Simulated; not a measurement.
**The (100) surface of zinc-blende GaAs in its 1x1 cell (cut with top plane Ga, bottom plane As), relaxed from an ideal cut (the real face may reconstruct), with unlike faces, outermost plane spacing 1.44 Å in the ideal cut, from a spin-polarised start**

Calculation: PBE (plane waves to 420 eV, PAW).

Model: 10-atom slab, As5Ga5, 12.9 Å thick at the start, 6x6x1 mesh, Fermi-Dirac 0.025 eV, dipole correction, all atoms relaxed; symmetry of the start imposed; spin-polarised from one start with parallel moments (other orders not tried), ending with about 0.1 μB a cell, a value that depends on the mesh; orders that need a larger cell were not tried, no spin-orbit, no U. The slab shows no gap over 0.04 eV on its mesh.

| Item | Result |
|---|---|
| surface energy (mean of two unlike faces) | 1.51 J/m² |
| surface energy before relaxation (mean of two unlike faces) | 1.53 J/m² |
| work function of the top face | 4.60 eV |
| energy released by relaxation | 0.049 eV |
| cost | around 11 core-minutes (rough) |
